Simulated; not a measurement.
# Surface energy of the TaC(100) slab, the mean of its two faces: levels of theory

Consider the surface energy of the TaC(100) slab, the mean of its two faces. Reaction: 6 TaC (rock salt) → cell A.

A: a slab of TaC (rock salt, Fm-3m) cut along (100), 12 atoms, oblique cell of 3.16 × 4.48 Å (10.0 Å²), symmetry P4/nmm, 11.3 Å thick under 16 Å of vacuum, in-plane vectors held at the crystal's; planes from bottom to top: TaC × 6; all atoms within 0.5 Å of the crystal's sites, so no reconstruction; spin state with PBE: run without spin.

Setting: static, neutral cells (PAW) whose structures rest at the PBE level. The program runs with its default PAW set. Other levels take these structures. The lattices are those relaxed with PBE, so at other levels the solids can be strained, which adds to the spread. A dispersion term (D3(BJ), or D4 for r2SCAN) was computed beside these levels and is taken off wherever the name lacks it. Spin-orbit coupling is left out.

```tsv
Functional	value (J/m²)
PBE	1.48
PBE+D3(BJ)	…
LDA	1.94
PBEsol	1.79
RPBE	1.27
r2SCAN+D4	1.80
```

Complete the blanks.


- PBE+D3(BJ), value (J/m²): 2.24

The levels span 0.97 J/m², from RPBE (1.27) to PBE+D3(BJ) (2.24).

Rough cost of one single point on cell A, against PBEsol's on the same shared machine and with each level's own mesh and cutoff: r2SCAN about 2 times.
